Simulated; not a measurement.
Functionals compared on the (111) surface of rutile IrO2 in its 1x1 cell (cut with top plane Ir, bottom plane Ir), outermost plane spacing 0.86 Å in the ideal cut (one of several cuts of this face), with 1 Ir a cell over the bulk's ratio, in the program (plane waves, PAW). The structure was relaxed with PBE; the other rows are single points on it. Cutoff 420 eV (500 eV for r2SCAN).

Set-up: 31 atoms, Ir11O20, 11.3 Å thick at the start; mesh 7x7x1; 0.1 eV smearing; dipole correction on; all atoms relaxed; symmetry of the start imposed; no spin, no spin-orbit, no U. These notes are the PBE run's.

| functional | work function of the top face (eV) | rough cost of the single point |
|---|---|---|
| PBE | 4.70 | – |
| LDA | 5.10 | roughly 5 core-minutes |
| PBEsol | … | about 6 core-minutes (a rough figure) |
| RPBE | 4.53 | very roughly 5 core-minutes |
| r2SCAN | 4.71 | roughly 5 core-minutes |

### Question
What belongs in the gaps?

### Answer

- PBEsol, work function of the top face (eV): 4.79

The program is a first-principles code.
